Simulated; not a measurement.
A 97-atom cell of Al on the Si site + 1 H in alpha cristobalite, charge 0, off equilibrium (a step of a relaxation). The numbers are results of PBE, PAW (plane waves to 420 eV), not measurements. 2×2×2 shifted k-points, no spin polarisation. The relaxation began from host sites, with small random moves. Other starts of this defect can end lower.

```
97
Lattice="10.166 0.000 0.000 0.000 10.166 0.000 0.000 0.000 14.198" Properties=species:S:1:pos:R:3 pbc="T T T"
Al     0.970     4.132     1.929
Si     1.495     1.410    -0.066
Si     3.593     3.551     3.566
Si     4.089     1.019     5.329
O      0.443     1.224     5.830
O      1.204     0.598     1.291
O      1.296     3.064     0.324
O      2.049     3.661     3.170
O      2.998     1.262     6.508
O      3.916     2.036     4.086
O      3.973     4.587     4.771
O      4.513     3.835     2.238
Si     1.070     3.990     8.855
Si     1.483     1.454     7.057
Si     3.590     3.623    10.695
Si     4.068     1.010    12.389
O      0.470     1.123    12.916
O      1.205     0.419     8.281
O      1.348     2.971     7.625
O      2.084     3.718    10.098
O      3.015     1.255    13.622
O      3.812     2.098    11.215
O      3.690     4.619    11.993
O      4.658     3.987     9.540
Si     1.050     9.206     1.823
Si     1.488     6.699     0.029
Si     3.619     8.663     3.550
Si     4.053     6.114     5.304
O      0.483     6.187     5.846
O      1.247     5.664     1.215
O      1.299     8.251     0.541
O      2.103     8.951     3.030
O      3.022     6.346     6.543
O      3.724     7.129     4.074
O      3.970     9.656     4.786
O      4.625     8.882     2.290
Si     1.020     9.067     8.827
Si     1.496     6.514     7.072
Si     3.576     8.636    10.585
Si     4.003     6.166    12.437
O      0.480     6.445    12.966
O      1.254     5.515     8.334
O      1.277     8.040     7.594
O      2.048     8.804    10.061
O      3.014     6.578    13.655
O      3.777     7.125    11.146
O      3.858     9.684    11.798
O      4.589     8.876     9.338
Si     6.062     3.992     1.776
Si     6.586     1.451     0.014
Si     8.556     3.534     3.530
Si     9.060     1.038     5.369
O      5.574     1.210     5.963
O      6.343     0.418     1.238
O      6.367     2.966     0.540
O      6.996     3.711     3.068
O      8.117     1.327     6.669
O      8.694     2.028     4.146
O      8.859     4.587     4.742
O      9.508     3.735     2.255
Si     6.165     4.096     8.929
Si     6.588     1.497     7.187
Si     8.723     3.590    10.661
Si     9.091     0.999    12.396
O      5.571     1.149    12.970
O      6.317     0.484     8.433
O      6.383     3.014     7.746
O      7.203     3.879    10.166
O      8.104     1.284    13.651
O      8.838     2.052    11.185
O      9.110     4.578    11.897
O      9.716     3.798     9.393
Si     6.153     9.060     1.772
Si     6.572     6.523    -0.012
Si     8.675     8.674     3.594
Si     9.121     6.085     5.297
O      5.565     6.369     5.846
O      6.293     5.504     1.218
O      6.430     8.049     0.527
O      7.162     8.789     3.013
O      8.116     6.400     6.535
O      8.928     7.145     4.076
O      8.853     9.667     4.869
O      9.708     9.048     2.392
Si     6.128     9.098     8.866
Si     6.598     6.603     7.074
Si     8.647     8.620    10.622
Si     9.151     6.123    12.421
O      5.540     6.273    12.948
O      6.324     5.591     8.316
O      6.455     8.135     7.602
O      7.114     8.779    10.118
O      8.085     6.316    13.628
O      8.833     7.100    11.162
O      8.903     9.651    11.853
O      9.668     8.897     9.388
H      1.848     3.595    -0.281
```

Task: Which atoms (counted from 1) feel the largest forces, and how much energy is released by the end of this relaxation?

Result: 
```
atom     Fx     Fy     Fz  size (eV/Å)
----  -----  -----  -----  -----------
O7     0.41  -0.06   0.25         0.49
Si2   -0.30  -0.16  -0.13         0.36
Si26  -0.04   0.33  -0.02         0.34
Al1   -0.03  -0.20  -0.25         0.32
```
Relaxation lowers the energy by 0.059 eV.
